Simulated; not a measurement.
## A self-consistent single point of NbFeB (P-6m2, 3 atoms in the cell) with the unnamed code

Method of the run: PBEsol, PAW files made with PBE (plane waves; the unnamed code).

The input file:

Unnamed-code input:
```yaml
crystal:
  lattice:
    - [3.685030, 0.000000, 0.000000]
    - [-1.842515, 3.191330, 0.000000]
    - [0.000000, 0.000000, 2.958040]
  atoms:
    - { symbol: Nb, position: [0.000000, 0.000000, 0.000000] }
    - { symbol: Fe, position: [0.333333, 0.666667, 0.500000] }
    - { symbol: B, position: [0.666667, 0.333333, 0.500000] }
kpoints:
  mp_grid:
    grid: [14, 14, 15]
hamiltonian:
  xc: pbesol
  pseudopotentials:
    paw: { folder: ./paw }
    kind: paw
scf:
  occupations:
    method: fermi_dirac
    width: 0.01 Ry
output:
  forces: true
  eigenvalues: true
  stress: true
```

Output (repeated stretches shortened):

```
WARN the atoms were moved onto the symmetric positions of the space group found under crystal.symmetry.tolerance 1.0e-5 (fractional …
WARN basis.ecutwfc = 420 eV, the default
WARN dft: RAYON_NUM_THREADS=1 ignored (pool sized by the plan → 1); use --threads N
Pseudopotentials: kind: paw
Pseudopotential: Nb, paw, valence charge 13
Pseudopotential: Fe, paw, valence charge 16
Pseudopotential: B, paw, valence charge 3
Crystal: 3 atoms, lattice volume = 34.787 Å³
Basis set: ecut = 420 eV, 669 PW (Γ), exchange–correlation on 50×50×40 points (8 copies of the dense FFT grid, shifted against one another)
Bands: 20, of which v1, the nominal top of the filled ones, is band 16 counted from 1 (15 counted from 0)
Symmetry: 12 space group operations
Space group: P-6m2 (ITA 187), of the structure as read, at distance tolerance 3.3e-5 Å
k-points: 192 of 2940 (time reversal used)
PAW frozen core: Nb, regenerated for the run's functional, and the local potential with it
PAW frozen core: Fe, regenerated for the run's functional, and the local potential with it
PAW frozen core: B, regenerated for the run's functional, and the local potential with it
Initial density: superposition of atomic densities (chi_scale 0.1, normalization cell, long waves kept (reshape's long-wave potential 0.00 eV rms))
Initial wavefunctions: pseudopotential atomic-orbital guess
Eigensolver: davidson
Functional: x = pbesol(κ = 0.804, μ = 0.12345679012345678), c = pbesol(β = 0.046)
SCF iter   1: F=—  HF=-9100.297082 eV  |F-HF|=—  |Δ(HF+E_count)|=         —  Δρ=1.40e-1  dr2=1.30e1  ethr=3.10e-3  ⟨swp⟩=4.1  Hψ=14680  notcnv=0
all-band conjugate gradients solve this SCF's bands
preconditioner: auto → none
SCF iter   2: F=—  HF=-9099.146193 eV  |F-HF|=—  |Δ(HF+E_count)|=    1.15e0  Δρ=1.43e-1  dr2=1.14e1  ethr=3.10e-3  ⟨swp⟩=2.5  Hψ=7633  notcnv=0
SCF iter   3: F=—  HF=-9097.777638 eV  |F-HF|=—  |Δ(HF+E_count)|=    1.37e0  Δρ=3.04e-2  dr2=4.15e-1  ethr=3.10e-3  ⟨swp⟩=3.4  Hψ=9123  notcnv=0
SCF iter   4: F=—  HF=-9097.688947 eV  |F-HF|=—  |Δ(HF+E_count)|=   8.87e-2  Δρ=1.49e-2  dr2=1.02e-1  ethr=1.30e-3  ⟨swp⟩=2.8  Hψ=7633  notcnv=0
SCF iter   5: F=—  HF=-9097.677587 eV  |F-HF|=—  |Δ(HF+E_count)|=   1.14e-2  Δρ=1.93e-3  dr2=1.24e-3  ethr=3.17e-4  ⟨swp⟩=2.1  Hψ=4964  notcnv=0
SCF iter   6: F=—  HF=-9097.677537 eV  |F-HF|=—  |Δ(HF+E_count)|=   4.93e-5  Δρ=2.67e-4  dr2=1.23e-5  ethr=3.87e-6  ⟨swp⟩=2.3  Hψ=5349  notcnv=0
SCF iter   7: F=—  HF=-9097.677551 eV  |F-HF|=—  |Δ(HF+E_count)|=   1.36e-5  Δρ=1.52e-4  dr2=7.28e-6  ethr=3.85e-8  ⟨swp⟩=2.0  Hψ=6758  notcnv=0
SCF iter   8: F=-9097.677550 eV  HF=-9097.677550 eV  |F-HF|=8.99e-8  |Δ(HF+E_count)|=   3.43e-7  Δρ=1.93e-5  dr2=9.96e-8  ethr=3.13e-10  ⟨swp⟩=4.2  Hψ=15806  notcnv=0
the search or the solves at the SCF's close seem to have found levels that the self-consistency loop had missed (the run counts 3) …
SCF 1 converged in 8 iterations: F = -9097.677550 eV  dr2 = 9.96e-8
SCF converged after 8 iterations
Free energy (F): -9097.677550 eV
Harris-Foulkes:  -9097.677550 eV  (|F-HF|=8.99e-8)
Internal energy: -9097.525242 eV  (E = F + TS)
E sigma→0 (E₀):  -9097.601396 eV
Entropy (-TS):   -0.152309 eV (-50.770 meV/atom)
Fermi energy:    17.432948 eV
--- Per-component energies (eV) ---
  E_band       = -273.611562
  E_kinetic    = 754.575584
  E_local      = -3215.439693  (includes V_loc(G=0)·N_el)
  E_nonlocal   = 391.940950
  E_hartree    = 1310.774222
  E_xc         = -308.588383
  E_vxc        = -382.323948  (∫ρ·V_xc dr)
  E_paw        = -4450.460707  (= ΣΔE_a)
  E_vpaw       = -443.896753  (= ΣTr[D̂ρ^β])
  E_aug_tail   = -0.000927  (compensation charges beyond the density's cutoff)
  E_ewald      = -3580.708911
  E_core_change = 0.382622  (= ΣΔE_core)
  E_smearing   = -0.152309  (= −TS)
  E_closure    = 0.000000  (closes the sum)
  Σ components = -9097.677550   (vs F -9097.677550, Δ=0.00e0)
--- Forces (eV/Å), atoms counted from 1 ---
  atom   1  Nb     0.00000000    -0.00000000     0.00000000
   [... zero for the other atoms too ...]
  max |Σ_I F_I| component: 1.76e-16 eV/Å
--- Stress (GPa, compression-positive) ---
       -9.495224       0.000000       0.000000
        0.000000      -9.495224       0.000000
        0.000000       0.000000      -8.087088
  P = ⅓ Tr σ = -9.0258 GPa (-90.258 kbar)
  The stress holds the Pulay correction. Without it, at fixed plane waves, as pw.x and ABINIT print it: P = -9.1238 GPa
--- Band table (eV; the first three rows and the last of 192) ---
  k-point 0: bands = ["-68.9530", "-37.3368", "-35.3497", "-35.0872", "-35.0872", "-13.3890", "-13.3890", "-13.1433", "7.4182", "13.3836", "13.6304", "13.6304", "16.3041", "16.3041", "16.9898", "16.9898", "17.1511", "20.3383", "20.3383", "20.5096"]
  k-point 1: bands = ["-68.9528", "-37.3344", "-35.3507", "-35.0870", "-35.0870", "-13.3856", "-13.3856", "-13.1770", "7.5033", "13.4358", "13.6029", "13.6029", "16.2912", "16.2912", "16.9592", "16.9592", "17.2484", "20.3039", "20.3039", "20.3069"]
  k-point 2: bands = ["-68.9524", "-37.3274", "-35.3534", "-35.0864", "-35.0864", "-13.3759", "-13.3759", "-13.2714", "7.7524", "13.5297", "13.5297", "13.5619", "16.1332", "16.1332", "17.0153", "17.0153", "17.5158", "19.8411", "20.2315", "20.2315"]
  k-point 191: bands = ["-68.9496", "-37.2532", "-35.3927", "-35.0876", "-35.0860", "-13.8340", "-13.4085", "-13.3795", "10.7042", "12.3457", "13.5771", "15.1924", "16.1207", "16.2567", "16.5399", "16.5691", "16.6866", "17.7210", "21.0636", "22.0783"]
```

The run converged in 8 iterations.

The starting cell comes from a database of computed structures (which also holds hypothetical and non-ambient phases and stackings), without a prior relaxation at this level. Spin polarisation is off. With a pressure of about -9 GPa the cell is away from its equilibrium volume at this level. The unnamed code's pressure includes its estimate of the finite-basis (Pulay) stress.
